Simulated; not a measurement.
A computed series for SrTe: response to strain

Take SrTe in the rock salt structure (space group Fm-3m, No. 225) as the base.

```xyz
2
Lattice="0.0000 3.3595 3.3595 3.3595 0.0000 3.3595 3.3595 3.3595 0.0000" Properties=species:S:1:pos:R:3 pbc="T T T"
Sr     0.0000     0.0000     0.0000
Te     3.3595     3.3595     3.3595
```

Cartesian axes are those of the cell as printed.

Strains are applied to the cell and any free atomic positions relax; under biaxial strain the out-of-plane vector relaxes too.

Method: DFT with PBE, PAW potentials and a 420 eV plane-wave cutoff, without spin-orbit coupling.

Candidates:
(a) biaxial strain −2.50 %, plane normal [111], relaxed out of plane
(b) biaxial strain −1.25 %, plane normal [111], relaxed out of plane
(c) biaxial strain +1.25 %, plane normal [111], relaxed out of plane
(d) biaxial strain +0.83 %, plane normal [111], relaxed out of plane
(e) biaxial strain −0.42 %, plane normal [111], relaxed out of plane

### Question
Order them by out-of-plane strain, highest first.

### Answer
(a) biaxial strain −2.50 %, plane normal [111], relaxed out of plane (+2.13 %), (b) biaxial strain −1.25 %, plane normal [111], relaxed out of plane (+1.06 %), (e) biaxial strain −0.42 %, plane normal [111], relaxed out of plane (+0.33 %), (d) biaxial strain +0.83 %, plane normal [111], relaxed out of plane (-0.73 %), (c) biaxial strain +1.25 %, plane normal [111], relaxed out of plane (-1.10 %)

No phonon test of stability was made.
